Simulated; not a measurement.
Start of a relaxation of Ga(P,As) alloy cell Ga4As3P (zinc blende start), prepared with a machine-learned potential:

```xyz
64
Lattice="11.3715 0.0006 0.0007 0.0006 11.3710 -0.0004 0.0007 -0.0004 11.3707" Properties=species:S:1:pos:R:3 pbc="T T T"
Ga     5.7300    -0.0433    -0.0533
Ga     8.5972     2.8854     0.0758
Ga     8.4762    -0.0565     2.8958
Ga     0.0491    -0.0518    -0.0461
Ga     2.7861     2.8883    -0.0638
Ga     5.6826     5.7070     0.0131
Ga     8.4821     8.5775    -0.0514
Ga     2.8963     0.0573     2.8880
Ga     5.6245     2.7795     2.9136
Ga     8.6408     5.6922     2.8296
Ga     5.6879    -0.0195     5.5872
Ga     8.5275     2.8441     5.6887
Ga     8.4898    -0.0488     8.5784
Ga     0.0002     5.5749    -0.0116
Ga     2.7836     8.5936    -0.0517
Ga    -0.0480     2.8958     2.7880
Ga     2.8195     5.6812     2.8435
Ga     5.7551     8.5933     2.8839
Ga     0.0482     0.0651     5.7588
Ga     2.8441     2.7183     5.6914
Ga     5.6945     5.6706     5.6940
Ga     8.5271     8.5387     5.5728
Ga     2.7467     0.0042     8.5202
Ga     5.6715     2.8259     8.5231
Ga     8.5478     5.7023     8.5206
Ga    -0.0542     8.4754     2.8901
Ga    -0.0612     5.7515     5.6227
Ga     2.8463     8.5407     5.7047
Ga     0.1154     2.8346     8.5195
Ga     2.7756     5.6269     8.5931
Ga     5.7297     8.5918     8.5676
Ga     0.0444     8.5827     8.5838
As     7.1067     1.4126     1.4304
P      9.9702     4.2889     1.4208
As     9.9567     1.4145     4.2593
As     1.4218     1.4273     1.4130
As     4.2564     4.2474     1.4211
As     7.1384     7.1161     1.4356
As     9.9440     9.9466     1.4209
P      4.2673     1.3967     4.2937
As     7.1256     4.2675     4.2347
P      9.9244     7.1107     4.2472
As     7.0972     1.3907     7.0944
As     9.9819     4.2600     7.1100
As     9.9794     1.4272     9.9386
As     1.3965     7.0966     1.4010
As     4.2726     9.9543     1.4197
As     1.4144     4.2431     4.2799
As     4.2746     7.1192     4.2597
P      7.1108     9.9503     4.2729
P      1.4458     1.4212     7.1261
As     4.2336     4.2418     7.1068
As     7.1194     7.1376     7.0925
As     9.9438     9.9377     7.0982
As     4.2370     1.4034     9.9459
As     7.1208     4.2580     9.9612
As     9.9690     7.1048     9.9740
As     1.4164     9.9658     4.2647
As     1.4078     7.1040     7.1202
As     4.2679     9.9861     7.1087
P      1.3964     4.2434     9.9462
As     4.2506     7.1222     9.9412
P      7.1097     9.9510     9.9491
P      1.4243     9.9698     9.9306
```

The numbers are results of PBE (plane waves to 420 eV, PAW), not measurements. No spin–orbit coupling. Its k-point mesh 2×2×2 shifted by 0.5, 0.5, 0.5, Fermi–Dirac width 0.01 eV.

Held fixed: nothing of the cell; free forces relaxed under 0.03 eV/Å.

Question: What does it relax into, and how much energy is released?

Answer: The energy falls by 0.162 eV, and the end has space group P1.

```xyz
64
Lattice="11.3672 0.0007 0.0004 0.0007 11.3658 -0.0001 0.0004 -0.0001 11.3651" Properties=species:S:1:pos:R:3 pbc="T T T"
Ga     5.7160    -0.0272    -0.0396
Ga     8.5721     2.8743     0.0520
Ga     8.4967    -0.0382     2.8792
Ga     0.0373    -0.0395    -0.0246
Ga     2.8057     2.8725    -0.0393
Ga     5.6832     5.6905     0.0180
Ga     8.4936     8.5575    -0.0358
Ga     2.8764     0.0435     2.8693
Ga     5.6395     2.7991     2.8770
Ga     8.6026     5.6861     2.8280
Ga     5.6828    -0.0076     5.6146
Ga     8.5313     2.8362     5.6919
Ga     8.4911    -0.0336     8.5553
Ga    -0.0046     5.6076    -0.0051
Ga     2.7993     8.5688    -0.0298
Ga    -0.0408     2.8715     2.7977
Ga     2.8427     5.6868     2.8397
Ga     5.7264     8.5606     2.8729
Ga     0.0337     0.0493     5.7304
Ga     2.8384     2.7578     5.6862
Ga     5.6808     5.6828     5.6878
Ga     8.5305     8.5306     5.6072
Ga     2.7736     0.0028     8.5172
Ga     5.6803     2.8281     8.5228
Ga     8.5412     5.6917     8.5188
Ga    -0.0406     8.4892     2.8707
Ga    -0.0408     5.7269     5.6470
Ga     2.8482     8.5223     5.6963
Ga     0.0769     2.8388     8.5144
Ga     2.7944     5.6426     8.5578
Ga     5.7157     8.5695     8.5496
Ga     0.0330     8.5587     8.5613
As     7.1059     1.4105     1.4321
P      9.9602     4.2740     1.4206
As     9.9498     1.4194     4.2612
As     1.4200     1.4295     1.4110
As     4.2511     4.2481     1.4212
As     7.1276     7.1159     1.4314
As     9.9379     9.9373     1.4198
P      4.2623     1.4062     4.2751
As     7.1166     4.2616     4.2487
P      9.9346     7.1054     4.2491
As     7.0953     1.3968     7.0926
As     9.9712     4.2610     7.1031
As     9.9676     1.4211     9.9445
As     1.3990     7.0948     1.4074
As     4.2728     9.9565     1.4205
As     1.4101     4.2497     4.2642
As     4.2737     7.1162     4.2604
P      7.1069     9.9464     4.2621
P      1.4326     1.4203     7.1156
As     4.2394     4.2408     7.1030
As     7.1174     7.1275     7.0925
As     9.9480     9.9461     7.1024
As     4.2407     1.4079     9.9357
As     7.1178     4.2613     9.9561
As     9.9605     7.1065     9.9569
As     1.4190     9.9568     4.2722
As     1.4082     7.1033     7.1135
As     4.2632     9.9685     7.1049
P      1.4077     4.2481     9.9440
As     4.2505     7.1148     9.9433
P      7.1060     9.9466     9.9443
P      1.4211     9.9587     9.9325
```
